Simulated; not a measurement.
The parent structure is CaO in the rock salt structure (space group Fm-3m, No. 225; a = 4.831 Å). Axes: x, y, z lie along the cube axes.

Calculations: plane-wave PAW DFT at the PBE level (unnamed code 420 eV), without spin-orbit coupling, earlier PAW set.

For the base:

| Quantity | Result |
|---|---|
| Valence-band top at Γ | 0.00, 0.00, 0.00 eV |
| Electron mass | 1.4 mₑ along k, 0.44 mₑ across (at X) |

One thing is altered: biaxial strain +0.50 %, plane normal [110], relaxed out of plane (Cartesian); in-plane vectors clamped, the third vector and the atoms free.

**Question.** Estimate the effect on the valence-band top at Γ, electron mass and in-plane stress.

**Answer.** The valence-band top at Γ (three highest levels, from the VBM) changes from 0.00, 0.00, 0.00 eV to 0.00, -0.02, -0.03 eV; the electron mass becomes 1.4 mₑ along k, 0.44 mₑ across (at T) (base: 1.4 mₑ along k, 0.44 mₑ across (at X)); the mean in-plane stress (compression positive) is -1.1 GPa.

A biaxial case was relaxed in a doubled cell and then solved in the primitive one. The levels and masses belong to the bands next to the band gap. Effective masses come from finite differences of ±0.01 Å⁻¹. Along k means along the line from Γ to the band edge. Stability against distortions was not tested.
